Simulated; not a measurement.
Functionals compared on O on the 1x1 (10-10) surface of wurtzite AlN (cut with top plane Al + N), one in a 2x1 cell, started at the site 'top N', in the program (plane waves, PAW). The structure was relaxed with PBE; the other rows are single points on it, each with its references at the same level. Cutoff 420 eV (500 eV for r2SCAN). The points keep PBE's geometry, so the relaxation of a polaron and the settling of charge on one site are left out.

Set-up: 33 atoms, 8.9 Å thick at the start under the adsorbate (thin: gaps and levels are the slab's own); mesh 3x4x1; 0.01 eV smearing; dipole correction on; 16 atoms held, the rest relaxed; held to the start's symmetry, so lower structures may exist; spin-polarised, no spin-orbit, no U, no dispersion correction. The starting moment vanished. At the end it is bonded to Al + N. In PBE it is, or lies within 0.03 eV of, the lowest of the starts that converged. These notes are the PBE run's. r2SCAN: The program's check for a lower electronic state was not made. Adsorption energies are against ½ O2(g). A negative adsorption energy means that the adsorbate is more stable on the surface than in its reference.

```
functional  adsorption energy (eV)  magnetic moment of the cell (μB)  rough cost of the single point
----------  ----------------------  --------------------------------  ------------------------------
PBE                          -0.92                              0.00                               –
RPBE                         -0.75                              0.00        roughly 2.7 core-minutes
r2SCAN                       -0.97                              0.00   around 6 core-minutes (rough)
```

The program is a first-principles code.
